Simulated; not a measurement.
Functionals compared on O on the 1x1 (101) surface of tetragonal ZrO2 (a metastable polymorph) (cut with top plane O), one in a 2x1 cell, started at the site 'over O at depth 1.5 Å', in the program (plane waves, PAW). The structure was relaxed with PBE; the other rows are single points on it, each with its references at the same level. Cutoff 420 eV (500 eV for r2SCAN). The points keep PBE's geometry, so the relaxation of a polaron and the settling of charge on one site are left out. HSE06 used the coarser mesh 2x3x1.

Set-up: 37 atoms, 7.6 Å thick at the start under the adsorbate (thin: gaps and levels are the slab's own); mesh 3x3x1; 0.01 eV smearing; dipole correction on; 16 atoms held, the rest relaxed; symmetry of the start imposed; spin-polarised, ending with about 2.0 μB a cell: a triplet O atom, about 2.03 Å from the nearest surface O, and not the spin-paired peroxide that O usually forms with a surface O on such oxides, so these energies are for a weakly bound state that is probably not the lowest; orders that need a larger cell were not tried, no spin-orbit, no U, no dispersion correction. These notes are the PBE run's. RPBE: The program's check for a lower electronic state was not made. r2SCAN: The program's check for a lower electronic state was not made. HSE06: The program's check for a lower electronic state was not made. Adsorption energies are against ½ O2(g). A negative adsorption energy means that the adsorbate is more stable on the surface than in its reference.

```json
[
 {"functional": "PBE", "adsorption energy (eV)": "2.10", "magnetic moment of the cell (μB)": "2.00"},
 {"functional": "RPBE", "adsorption energy (eV)": "…", "magnetic moment of the cell (μB)": "2.00"},
 {"functional": "r2SCAN", "adsorption energy (eV)": "1.96", "magnetic moment of the cell (μB)": "2.00"},
 {"functional": "HSE06", "adsorption energy (eV)": "2.32", "magnetic moment of the cell (μB)": "2.00"}
]
```

Problem. Fill in the missing entries.

Solution. 
- RPBE, adsorption energy (eV): 2.25

The program is a code for electronic structure.
